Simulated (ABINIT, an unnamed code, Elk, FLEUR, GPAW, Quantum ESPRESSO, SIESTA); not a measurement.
# Code comparison for Mn3Si (Fm-3m, 4 atoms in the cell)

Self-consistent single point.

```xyz
4
Lattice="0.0000 2.8219 2.8219 2.8219 0.0000 2.8219 2.8219 2.8219 0.0000" Properties=species:S:1:pos:R:3 pbc="T T T"
Mn     1.4110     1.4110     1.4110
Mn     4.2329     4.2329     4.2329
Mn     2.8219     2.8219     2.8219
Si     0.0000     0.0000     0.0000
```
Moments meant for the start (each program seeds them in its own way; μB, in the order of the atoms Mn Mn Mn Si): 4.0 4.0 4.0 0.0.

All programs got the same cell, k-point mesh and kind of occupations, and the same starting moments (in the unnamed code's words: kpoints.mp_grid.grid = 7 7 7; magnetization.spin_polarized = true; scf.occupations.method = fermi_dirac; scf.occupations.width = 0.0073 Ry); potentials, basis and cutoffs are each program's usual ones.

```json
[
 {"code": "GPAW", "model": "LDA (Perdew-Wang 92), GPAW PAW datasets LDA (gpaw-data 1.0.1)", "pressure (GPa)": "-22.05", "size of the net moment (μB/atom)": "0.00", "k-points": "20", "cutoff": "850 eV"},
 {"code": "SIESTA", "model": "LDA PW92, numerical atomic orbitals DZP, PseudoDojo LDA standard norm-conserving potentials (rewritten from UPF to PSML)", "pressure (GPa)": "-19.48", "size of the net moment (μB/atom)": "0.30", "k-points": "172", "cutoff": "grid 300 Ry"},
 {"code": "ABINIT", "model": "LDA (PW92), norm-conserving pseudopotentials (PseudoDojo nc-sr-04 LDA standard)", "pressure (GPa)": "-17.42", "size of the net moment (μB/atom)": "0.30", "k-points": "20", "cutoff": "1306 eV"},
 {"code": "unnamed code", "model": "LDA (PW92), PAW files made with PBE", "pressure (GPa)": "-17.89", "size of the net moment (μB/atom)": "0.31", "k-points": "20", "cutoff": "default"},
 {"code": "FLEUR", "model": "LDA (Perdew-Zunger), all-electron FLAPW (FLEUR), scalar-relativistic valence", "pressure (GPa)": "–", "size of the net moment (μB/atom)": "0.34", "k-points": "20", "cutoff": "Kmax 3.8 1/bohr"},
 {"code": "Elk", "model": "LDA (PW92), all-electron FP-LAPW, Elk's shipped species files, APW+lo basis with extra local orbitals", "pressure (GPa)": "–", "size of the net moment (μB/atom)": "0.32", "k-points": "20", "cutoff": "rgkmax 8"},
 {"code": "Quantum ESPRESSO", "model": "LDA (PZ), GBRV 1.5 ultrasoft (LDA) pseudopotentials", "pressure (GPa)": "-17.71", "size of the net moment (μB/atom)": "0.31", "k-points": "20", "cutoff": "50 Ry"}
]
```

A dash marks a value that a program does not give, or that is left out as unsure.

The net moments differ, which can mean other magnetic states; other values may part for that reason too.

The spread over the programs that give each value: pressure within 4.63 GPa; size of the net moment within 0.34 μB/atom.

The starting cell comes from a database of computed structures (which also holds hypothetical and non-ambient phases and stackings), without a prior relaxation at this level. On the unnamed code's run: The magnetic order is the one reached from the typed start; others were not searched systematically. The program warned that a starting moment was not kept. In the base run, with a pressure of about -18 GPa the cell is away from its equilibrium volume at this level.

Question: Why do the programs differ, and what cannot be compared?

Answer: Differences of this kind can come from the potentials, where these differ, and from what each basis and cutoff leave unconverged. The zero of total energies and Fermi levels follows the potentials and each program's conventions, so they are not compared here. SIESTA uses small atom-centred bases, whose incompleteness enters pressures, forces and empty levels differently from a plane-wave cutoff. FLEUR and Elk treat all electrons, but the usual bases taken here (sphere radii, linearisation, local orbitals, empty states) were not tested for convergence, so the values are no reference for the others. The unnamed code's pressure is given at a fixed set of plane waves, as the other plane-wave codes print theirs; with its correction for the finite basis it is -17.64 GPa (the shift of 0.24 GPa shows how far the cutoff is from converged). The unnamed code's smearing width was typed in Ry to four decimals, so it matches the others to a few per cent. The same LDA comes in different parametrisations, which differ slightly. Site moments depend on each program's spheres or projections; the total moment of the cell does not. The programs reduce the same mesh by symmetry to different extents, which changes the work and not the result. In the pressure, GPAW (by 4.25) and SIESTA (by 1.68) lie more than 1 GPa from the median of the plane-wave programs. GPAW's run ended without a net moment, while all the others kept about 0.3 μB/atom: it is in another magnetic state, so its pressure can't be compared with theirs as a test of potentials or basis.

The unnamed code is a first-principles code.

Keys are those of the unnamed code.
